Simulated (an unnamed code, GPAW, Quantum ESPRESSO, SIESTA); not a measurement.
# One structure in several programs: La₂O₃ (P1, 5 atoms in the cell)

Self-consistent single point.

```
La2O3
1.0
    3.93078     0.00000     0.00000
   -1.96539     3.40415     0.00000
    0.00000     0.00000     6.11195
La O
2 3
Direct
  0.66591   0.33555   0.75713
  0.32441   0.65622   0.24645
  0.67295   0.33600   0.35145
  0.33634   0.67315   0.64660
  0.00038   0.99908   0.99837
```

Shared settings, as the unnamed code writes them: kpoints.mp_grid.grid = 3 3 2; scf.occupations.method = fermi_dirac; scf.occupations.width = 0.02 eV. Potentials and cutoffs stand in the table.

```json
[
 {"code": "Quantum ESPRESSO", "model": "PBE, GBRV 1.5 ultrasoft (PBE) pseudopotentials", "pressure (GPa)": "2.06", "largest force (eV/Å)": "0.341", "gap on the mesh (eV)": "3.978", "cutoff": "40 Ry"},
 {"code": "unnamed code", "model": "PBE, default PAW files", "pressure (GPa)": "1.28", "largest force (eV/Å)": "0.335", "gap on the mesh (eV)": "3.954", "cutoff": "default"},
 {"code": "SIESTA", "model": "GGA PBE, numerical atomic orbitals DZP, PseudoDojo PBE standard norm-conserving potentials (rewritten from UPF to PSML)", "pressure (GPa)": "4.02", "largest force (eV/Å)": "0.577", "gap on the mesh (eV)": "3.700", "cutoff": "grid 350 Ry"},
 {"code": "GPAW", "model": "PBE, GPAW PAW datasets PBE (gpaw-data 1.0.1)", "pressure (GPa)": "–", "largest force (eV/Å)": "0.338", "gap on the mesh (eV)": "3.963", "cutoff": "950 eV"}
]
```

Size of the force on each atom (eV/Å): Sizes of forces hide their directions.

```json
[
 {"code": "Quantum ESPRESSO", "La1": "0.203", "La2": "0.341", "O3": "0.319", "O4": "0.158", "O5": "0.053"},
 {"code": "unnamed code", "La1": "0.213", "La2": "0.335", "O3": "0.308", "O4": "0.156", "O5": "0.052"},
 {"code": "SIESTA", "La1": "0.187", "La2": "0.519", "O3": "0.577", "O4": "0.238", "O5": "0.072"},
 {"code": "GPAW", "La1": "0.194", "La2": "0.338", "O3": "0.318", "O4": "0.157", "O5": "0.053"}
]
```

A dash marks a value that a program does not give, or that is left out as unsure.

Gaps are read on the mesh. Another mesh or the band path gives a smaller gap, so these values are not converged in the mesh.

The spread over the programs that give each value: pressure within 2.74 GPa; largest force within 0.242 eV/Å; gap on the mesh within 0.278 eV.

SIESTA uses small atom-centred bases, whose incompleteness enters pressures, forces and empty levels differently from a plane-wave cutoff. The unnamed code's pressure is given at a fixed set of plane waves, as the other plane-wave codes print theirs; with its correction for the finite basis it is 1.71 GPa (the shift of 0.43 GPa shows how far the cutoff is from converged). The pressure of GPAW is left out: its cutoff lies under the one at which its stress was checked. In the pressure, SIESTA (by 2.35) lies more than 1 GPa from the median of the plane-wave programs. In the gap, SIESTA (by 0.263) lies more than 0.12 eV from the median of the plane-wave programs. In the force vectors, SIESTA (by 0.283) lies more than 0.08 eV/Å from the median of the plane-wave programs.

On the base mesh (6 6 4) the same programs gave: the unnamed code pressure 1.33 GPa, gap on the mesh 3.816 eV; Quantum ESPRESSO pressure 2.11 GPa, gap on the mesh 3.862 eV; GPAW gap on the mesh 3.833 eV; SIESTA pressure 4.07 GPa, gap on the mesh 3.694 eV.

The values differ from the base mesh's, so the mesh still matters here: the table compares the programs at equal settings.

The starting cell comes from a database of computed structures (which also holds hypothetical and non-ambient phases and stackings), without a prior relaxation at this level. Its atoms were displaced at random from the sites of space group no. 164.

Left out of this page: CP2K (unsound by tests on forces, stress, charge or solver warnings).

Keys are those of the unnamed code.
